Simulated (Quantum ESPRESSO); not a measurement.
Equation of state of rutile-structure SiO2 (space group 136): energy against volume (Quantum ESPRESSO, PBE)

```xyz
6
Lattice="4.1057 0.0000 0.0000 0.0000 4.1057 0.0000 0.0000 0.0000 2.6225" Properties=species:S:1:pos:R:3 pbc="T T T"
Si     0.0000     0.0000     0.0000
Si     2.0528     2.0528     1.3113
O      1.2563     1.2563     0.0000
O      3.3092     0.7965     1.3113
O      0.7965     3.3092     1.3113
O      2.8493     2.8493     0.0000
```

Level of theory: PBE, PSlibrary PAW (PBE) pseudopotentials (plane waves; Quantum ESPRESSO). Settings: ecutwfc = 72 Ry; ecutrho = 432 Ry; occupations = smearing; smearing = fd; degauss = 0.000734986 Ry; potentials = {Si: Si.pbe-n-kjpaw_psl.1.0.0.UPF, O: O.pbe-n-kjpaw_psl.0.1.UPF}; K_POINTS = automatic 8 8 12 0 0 0; conv_thr = 1e-10 Ry; mixing_beta = 0.5. The cell above is the first row's. The rows scale it uniformly. In all rows fractional positions and the k mesh are held. E is the free energy at the stated smearing, counted from the lowest row.

```csv
V (Å^3/atom),E (meV/atom)
7.368,59.05
7.528,32.63
7.688,14.52
7.848,3.89
8.008,0.00
8.169,2.19
8.329,9.85
8.489,22.43
8.649,?
```

The 8 complete rows are fitted with the third-order Birch-Murnaghan form, a cubic in V^(-2/3), E against V. With u = V^(-2/3) - 0.252, the rows have u = 0.012099, 0.008344, 0.004719, 0.001218, -0.002167, -0.005460, -0.008628, -0.011695. Least squares gives E = 1.769 + 1410.21·u + 273161·u² + 130804·u³. Residuals (row less fit): 0.000, 0.000, -0.001, -0.002, 0.006, -0.001, -0.002, 0.002; standard error 0.003 (degrees of freedom: 4). Its minimum lies at u = -0.002586, so V0 = (0.249414)^(-3/2) = 8.028. There d²E/du² = 544300 and d³E/du³ = 784800, so B0 = (4/9) × 8.028^(-7/3) × 544300 × 0.160218 = 300 GPa (the last factor turns the table's units into GPa), and B0' = 4 + (2/3) × 0.249414 × (784800)/544300 = 4.2. The program's pressures in the fitted runs (not shown) pass through zero at V = 8.02, 0.12 % from this V0.

Question: What does the fit predict for E at V = 8.649, and how far is the calculated value from it?

Answer: u = -0.014668, so E = 1.769 + 1410.21 × (-0.014668) + 273161 × (-0.014668)² + 130804 × (-0.014668)³ = 39.442 meV/atom. The calculation gives 39.44 meV/atom, which the fit meets to the printed digits. The row lies outside the fitted rows, so this is an extrapolation. From the scatter of the fitted rows alone, a prediction at this place has a standard error of 0.008 meV/atom, so the miss is 0.2 times that.

Carrying the step between the two nearest rows on in a straight line would have given 35.01, off by 4.43; series whose last step already gives the withheld value aren't shown. The scan was laid around a cell of about the measured size, scaled by a guess for this functional; axis ratios and inner coordinates come from that cell. This is stishovite, a high-pressure phase. The runs keep the symmetry of the cell, so they don't test it for distortions. The shape of the cell and the inner coordinates aren't relaxed, so V0 and B0 belong to this uniform scaling; a relaxed crystal lies no higher in energy and is usually softer (forces reach 0.54 eV/Å in these rows). Cutoffs and mesh are single choices, not tested for convergence of this quantity. Series with a scatter that would blur these digits, or in which a gap closes, are not shown. Nor are scans whose minimum lies at an end fitted in this form.
